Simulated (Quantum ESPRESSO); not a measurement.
**A self-consistent single point of V3Pt (Pm-3m, 4 atoms in the cell) with Quantum ESPRESSO**

Method: PBEsol, SSSP 1.1.2 efficiency (PBE) pseudopotentials (plane waves; Quantum ESPRESSO 7.5).

The input file:

```fortran
&control
  calculation = 'scf'
  prefix = 'V3Pt'
  outdir = './work'
  pseudo_dir = './'
  tprnfor = .true.
  tstress = .true.
/
&system
  ibrav = 0
  nat = 4
  ntyp = 2
  ecutwfc = 50
  ecutrho = 400
  occupations = 'smearing'
  smearing = 'gaussian'
  degauss = 0.0099958
  nspin = 2
  starting_magnetization(1) = 0.154
  input_dft = 'pbesol'
/
&electrons
  conv_thr = 1.0d-10
  mixing_beta = 0.3
/
ATOMIC_SPECIES
V     50.9415  v_pbe_v1.4.uspp.F.UPF
Pt   195.0840  pt_pbe_v1.4.uspp.F.UPF
CELL_PARAMETERS angstrom
   3.81067100     0.00000000     0.00000000
   0.00000000     3.81067100     0.00000000
   0.00000000     0.00000000     3.81067100
ATOMIC_POSITIONS bohr
V     3.60056227    3.60056227    0.00000000
V     0.00000000    3.60056227    3.60056227
V     3.60056227    0.00000000    3.60056227
Pt    0.00000000    0.00000000    0.00000000
K_POINTS automatic
7 7 7  0 0 0
```

The program printed (abridged):

```
     Message from routine setup:
     using ibrav=0 with symmetry is DISCOURAGED, use correct ibrav instead
     G-vector sticks info
     --------------------
     sticks:   dense  smooth     PW     G-vecs:    dense   smooth      PW
     Sum        1649     829    241                50541    17845    2945

     bravais-lattice index     =            0
     lattice parameter (alat)  =       7.2011  a.u.
     unit-cell volume          =     373.4229 (a.u.)^3
     number of atoms/cell      =            4
     number of atomic types    =            2
     number of electrons       =        55.00
     number of Kohn-Sham states=           34
     kinetic-energy cutoff     =      50.0000  Ry
     charge density cutoff     =     400.0000  Ry
     scf convergence threshold =      1.0E-10
     mixing beta               =       0.3000
     number of iterations used =            8  plain     mixing
     Exchange-correlation= PBESOL
                           (   1   4  10   8   0   0   0)

     crystal axes: (cart. coord. in units of alat)
               a(1) = (   1.000000   0.000000   0.000000 )
               a(2) = (   0.000000   1.000000   0.000000 )
               a(3) = (   0.000000   0.000000   1.000000 )

     reciprocal axes: (cart. coord. in units 2 pi/alat)
               b(1) = (  1.000000  0.000000  0.000000 )
               b(2) = (  0.000000  1.000000  0.000000 )
               b(3) = (  0.000000  0.000000  1.000000 )

     ./v_pbe_v1.4.uspp.F.UPF
     Pseudo is Ultrasoft + core correction, Zval = 13.0
     Using radial grid of  853 points,  6 beta functions with:
     Q(r) pseudized with  8 coefficients,  rinner =    1.100   1.100   1.100
                                                       1.100   1.100

     ./pt_pbe_v1.4.uspp.F.UPF
     Pseudo is Ultrasoft + core correction, Zval = 16.0
     Using radial grid of  985 points,  6 beta functions with:
     Q(r) pseudized with  8 coefficients,  rinner =    1.300   1.300   1.300
                                                       1.300   1.300

     atomic species   valence    mass     pseudopotential
     V                13.00    50.94150     V ( 1.00)
     Pt               16.00   195.08400     Pt( 1.00)

     Starting magnetic structure
     atomic species   magnetization
     V               0.154
     Pt              0.000

     48 Sym. Ops., with inversion, found

   Cartesian axes

     site n.     atom                  positions (alat units)
         1        V      tau(   1) = (   0.5000000   0.5000000   0.0000000  )
         2        V      tau(   2) = (   0.0000000   0.5000000   0.5000000  )
         3        V      tau(   3) = (   0.5000000   0.0000000   0.5000000  )
         4        Pt     tau(   4) = (   0.0000000   0.0000000   0.0000000  )

     number of k points=    20  Gaussian smearing, width (Ry)=  0.0100
                       cart. coord. in units 2pi/alat
        k(    1) = (   0.0000000   0.0000000   0.0000000), wk =   0.0029155
        k(    2) = (   0.0000000   0.0000000   0.1428571), wk =   0.0174927
        k(    3) = (   0.0000000   0.0000000   0.2857143), wk =   0.0174927
   [... 17 lines left out ...]

     Dense  grid:    50541 G-vectors     FFT dimensions: (  45,  45,  45)

     Smooth grid:    17845 G-vectors     FFT dimensions: (  36,  36,  36)

     Initial potential from superposition of free atoms

     starting charge      54.4963, renormalised to      55.0000

     negative rho (up, down):  9.474E-02 9.501E-02

     Self-consistent Calculation

     iteration #  1     ecut=    50.00 Ry     beta= 0.30
     Davidson diagonalization with overlap
     ethr =  1.00E-02,  avg # of iterations =  2.2

     negative rho (up, down):  8.917E-02 9.094E-02

     total energy              =    -643.91689864 Ry
     estimated scf accuracy    <       3.65200229 Ry

     total magnetization       =     2.77 Bohr mag/cell
     absolute magnetization    =     3.11 Bohr mag/cell

     iteration #  2     ecut=    50.00 Ry     beta= 0.30
     Davidson diagonalization with overlap
     ethr =  6.64E-03,  avg # of iterations =  3.1

     negative rho (up, down):  9.009E-02 9.222E-02

     total energy              =    -644.85848118 Ry
     estimated scf accuracy    <       1.97732765 Ry

     total magnetization       =     2.56 Bohr mag/cell
     absolute magnetization    =     2.63 Bohr mag/cell

     iteration #  3     ecut=    50.00 Ry     beta= 0.30
     Davidson diagonalization with overlap
     ethr =  3.60E-03,  avg # of iterations =  2.0

     negative rho (up, down):  8.981E-02 9.236E-02

     total energy              =    -644.85189386 Ry
     estimated scf accuracy    <       0.32163041 Ry

     total magnetization       =     2.73 Bohr mag/cell
     absolute magnetization    =     2.74 Bohr mag/cell

   [... 19 blocks of this kind left out ...]

     iteration # 23     ecut=    50.00 Ry     beta= 0.30
     Davidson diagonalization with overlap
     ethr =  2.91E-13,  avg # of iterations =  4.5

     negative rho (up, down):  8.986E-02 8.987E-02

     total energy              =    -645.01110122 Ry
     estimated scf accuracy    <          1.1E-10 Ry

     total magnetization       =    -0.00 Bohr mag/cell
     absolute magnetization    =     0.00 Bohr mag/cell

     iteration # 24     ecut=    50.00 Ry     beta= 0.30
     Davidson diagonalization with overlap
     ethr =  2.05E-13,  avg # of iterations =  2.5

     negative rho (up, down):  8.986E-02 8.986E-02

     Magnetic moment per site  (integrated on atomic sphere of radius R)
     atom   1 (R=0.292)  charge= 11.4637  magn=  0.0000
     atom   2 (R=0.292)  charge= 11.4637  magn=  0.0000
     atom   3 (R=0.292)  charge= 11.4637  magn=  0.0000
     atom   4 (R=0.292)  charge= 13.8976  magn= -0.0000

     End of self-consistent calculation

 ------ SPIN UP ------------

          k = 0.0000 0.0000 0.0000 (  2205 PWs)   bands (ev):

   -45.4674 -45.3001 -45.3001 -34.7044 -34.7044 -34.7044 -19.5342 -19.5342
   -19.5342 -19.2305 -19.2305 -19.2305 -18.9642 -18.9642 -18.9642  10.2558
    12.7720  12.7720  13.6818  13.6818  13.6818  14.7051  17.7603  17.7603
    17.7603  19.2994  19.2994  21.0567  21.0567  21.0567  21.1120  21.1120
    21.4142  21.4486

          k = 0.0000 0.0000 0.1429 (  2212 PWs)   bands (ev):

   -45.4602 -45.3075 -45.3000 -34.7045 -34.7042 -34.7042 -19.5192 -19.5192
   -19.5120 -19.2360 -19.2360 -19.2330 -18.9941 -18.9755 -18.9755  10.5150
    12.8964  12.9400  13.7521  13.7986  13.7986  14.8430  17.6302  17.8234
    17.8234  18.9927  19.3502  19.8430  19.8430  20.5500  20.9481  21.0150
    21.0496  21.2689

   [... 18 blocks of this kind left out ...]

 ------ SPIN DOWN ----------

          k = 0.0000 0.0000 0.0000 (  2205 PWs)   bands (ev):

   -45.4674 -45.3001 -45.3001 -34.7044 -34.7044 -34.7044 -19.5342 -19.5342
   -19.5342 -19.2305 -19.2305 -19.2305 -18.9642 -18.9642 -18.9642  10.2558
    12.7720  12.7720  13.6818  13.6818  13.6818  14.7051  17.7603  17.7603
    17.7603  19.2994  19.2994  21.0567  21.0568  21.0569  21.1120  21.1121
    21.4142  21.4481

          k = 0.0000 0.0000 0.1429 (  2212 PWs)   bands (ev):

   -45.4602 -45.3075 -45.3000 -34.7045 -34.7042 -34.7042 -19.5192 -19.5192
   -19.5120 -19.2359 -19.2359 -19.2330 -18.9941 -18.9755 -18.9755  10.5150
    12.8964  12.9400  13.7521  13.7986  13.7986  14.8430  17.6302  17.8234
    17.8234  18.9927  19.3502  19.8430  19.8430  20.5500  20.9481  21.0156
    21.0496  21.2687

   [... 18 blocks of this kind left out ...]

     the Fermi energy is    18.4863 ev

!    total energy              =    -645.01110122 Ry
     estimated scf accuracy    <          1.2E-11 Ry
     smearing contrib. (-TS)   =      -0.00480459 Ry
     internal energy E=F+TS    =    -645.00629663 Ry

     The total energy is F=E-TS. E is the sum of the following terms:
     one-electron contribution =    -158.09843489 Ry
     hartree contribution      =     111.41119656 Ry
     xc contribution           =    -114.71102439 Ry
     ewald contribution        =    -483.60803390 Ry

     total magnetization       =     0.00 Bohr mag/cell
     absolute magnetization    =     0.00 Bohr mag/cell

     convergence has been achieved in  24 iterations

     negative rho (up, down):  8.986E-02 8.986E-02

     Forces acting on atoms (cartesian axes, Ry/au):

     atom    1 type  1   force =     0.00000000    0.00000000    0.00000000
   [... zero for the other atoms too ...]

     Total force =     0.000000     Total SCF correction =     0.000000

     negative rho (up, down):  8.986E-02 8.986E-02
          total   stress  (Ry/bohr**3)                   (kbar)     P=      -47.47
  -0.00032268   0.00000000   0.00000000          -47.47        0.00        0.00
   0.00000000  -0.00032268   0.00000000            0.00      -47.47        0.00
   0.00000000   0.00000000  -0.00032268            0.00        0.00      -47.47

   JOB DONE.
```

The run converged in 24 iterations.

The starting cell comes from a database of computed structures (which also holds hypothetical and non-ambient phases and stackings), without a prior relaxation at this level. Its lattice was rescaled by a random factor within 2.5 % of one. The starting moments vanished: the run ended non-magnetic, which need not be the lowest state. With a pressure of about -5 GPa the cell is away from its equilibrium volume at this level.

Cost on one core of a shared machine: roughly 2 min.
